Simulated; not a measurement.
zinc blende InP, (001) cell, strained to InAs (held in plane at the lattice of InAs): strain +3.90 and +3.90 % in plane, -4.23 % along the normal after relaxing.

```yaml
crystal:
  lattice:
    - [4.37775, 0.00000, 0.00000]
    - [0.00000, 4.37775, 0.00000]
    - [0.00000, 0.00000, 5.70680]
  atoms:
    - { symbol: In, position: [0.00000, 0.00000, 0.00000] }
    - { symbol: P, position: [0.50000, 0.00000, 0.25000] }
    - { symbol: In, position: [0.50000, 0.50000, 0.50000] }
    - { symbol: P, position: [0.00000, 0.50000, 0.75000] }
```

Methods: PBE (plane waves to 420 eV, PAW); r2SCAN (plane waves to 500 eV, PAW); HSE06 (plane waves to 420 eV, PAW). Geometries and values that name no level are of the first. No spin–orbit coupling; PBE gaps are too small against experiment. Its k-point mesh 7×7×6, Fermi–Dirac width 0.01 eV. HSE06 ran on meshes of its own (5×5×4); its edges and gaps are taken over the mesh and over extra points off it, mostly where PBE has its edges.

All levels ran on one geometry.

```json
[
 {"level": "PBE", "mesh": "7×7×6", "gap (eV)": "under 0.05", "valence edge over the mean potential (eV)": "–", "conduction edge (eV)": "–"},
 {"level": "r2SCAN", "mesh": "7×7×6", "gap (eV)": "0.43", "valence edge over the mean potential (eV)": "2.96", "conduction edge (eV)": "3.39"},
 {"level": "HSE06", "mesh": "5×5×4", "gap (eV)": "…", "valence edge over the mean potential (eV)": "…", "conduction edge (eV)": "…"}
]
```

Problem. Fill in the missing entries.

Solution. 
- HSE06, gap (eV): 0.72
- HSE06, valence edge over the mean potential (eV): 2.75
- HSE06, conduction edge (eV): 3.47
